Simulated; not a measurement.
An input (r2SCAN/PAW, scalar-relativistic without spin-orbit coupling):

Input:
```yaml
crystal:
  lattice:
    - [0, 3.0439404923, 3.0956376409]
    - [3.0956376409, 0, 3.0956376409]
    - [3.0956376409, 3.0439404923, 0]
  atoms:
    - { symbol: S, position: [0, 0, 0] }
    - { symbol: Ag, position: [0.25, 0.25, 0.25] }
    - { symbol: Ag, position: [0.75, 0.75, 0.75] }
basis: { ecutwfc: 500, ecutrho_ratio: 4, xc_grid: 4, fft_grid_basis: typed }
kpoints: { mp_grid: { grid: [9, 9, 9] } }
hamiltonian:
  xc: r2scan
  dispersion: none
  pseudopotentials: { kind: paw }
scf: { occupations: { method: fermi_dirac, width: 0.05 }, convergence: { dr2_threshold: 0.0000000003 } }
relax: { f_tol: 0.005, max_steps: 50 }
output: { forces: true, stress: true }
checkpoint: { write: state.ck, write_every: 1000 }
```

### Question
Which set-up lines will the program print for symmetry, k-points, plane waves at Γ and bands?

### Answer
Space group I4/mmm (ITA 139) with 16 operations, k-points 75 of 729, 1459 plane waves at Γ, 27 bands.

### Question
And the final pressure?

### Answer
1.27 GPa (compression positive).

Each relaxation kept the symmetry of its starting cell; stability was not tested.
